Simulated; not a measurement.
A computed series for SnTe: response to strain

Base system: SnTe in the rock salt structure (space group Fm-3m, No. 225; a = 6.371 Å). Axes: x, y, z lie along the cube axes.

Strains are applied to the cell and any free atomic positions relax; under biaxial strain the out-of-plane vector relaxes too; under stress the whole cell relaxes.

Calculations: DFT with r2SCAN, PAW potentials and a 500 eV plane-wave cutoff, spin-orbit coupling left out, earlier PAW set.

Notes on the quantities. energy relative to the base: free energy F.

```tsv
case	band gap	energy relative to the base	shortest interatomic distance
base	0.13 eV	0 meV/atom	3.186 Å
biaxial strain −4.18 %, plane normal [001], relaxed out of plane	zero	+53 meV/atom	3.052 Å
biaxial strain −0.90 %, plane normal [001], relaxed out of plane	0.07 eV	+2.2 meV/atom	3.157 Å
isotropic strain +5.32 %	0.53 eV	+95 meV/atom	3.355 Å
uniaxial strain ε_zz = +2.01 %	0.16 eV	+4.7 meV/atom	3.186 Å
uniaxial strain ε_zz = +2.79 %	0.15 eV	+8.8 meV/atom	3.186 Å
uniaxial stress, 5 GPa tension along x	0.09 eV	+33 meV/atom	3.180 Å
tensor shear ε_yz = +1.80 %	zero	+2.4 meV/atom	3.186 Å
uniaxial stress, 3 GPa compression along z	zero	+6.1 meV/atom	3.119 Å
uniaxial stress, 3 GPa tension along x	0.14 eV	+9.2 meV/atom	3.183 Å
```

Spin-orbit coupling, missing from the scalar runs, can matter with Te. Both atoms stay on inversion centres in every case, so the relaxation could not find the polar off-centring to which SnTe is prone, above all when stretched; the values are for the undistorted structures. The final runs are not spin-polarised. Gaps under 0.05 eV, about the width of the smearing, are given as zero. The zero or small gap of SnTe can change with the level of theory.
